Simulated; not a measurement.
BaZrO$_{3}$ (Pm-3m): electron mass 0.534 mₑ, hole mass 1.99 mₑ, dielectric constants ε∞ = 4.91 and ε₀ = 71.0, effective LO phonon energy 62 meV (band masses from PBEsol, rigid bands, cell and atoms relaxed with PBEsol; dielectric constants and zone-centre modes from LDA on its own relaxed cell).

### Question
Estimate a shallow donor's binding energy, its radius and the Mott density in the hydrogenic model.

### Answer
E_d = 13.606 eV × m/ε₀² = 1.44 meV and a = 0.0529 nm × ε₀/m = 7.04 nm; n^(1/3) a = 0.26 gives 5.0e16 cm⁻³. The orbit spans many cells, so the model is sensible.

### Question
Bracket the exciton binding energy.

### Answer
The reduced mass is 0.421 mₑ, which gives 1.14 meV with ε₀ and 238 meV with ε∞. The phonon energy lies between the two, so each limit is consistent with its own screening and this comparison can't choose between them; the two values are only a bracket.

Isotropic masses (harmonic means over directions) and a parabolic band; the masses carry the functional's gap error.
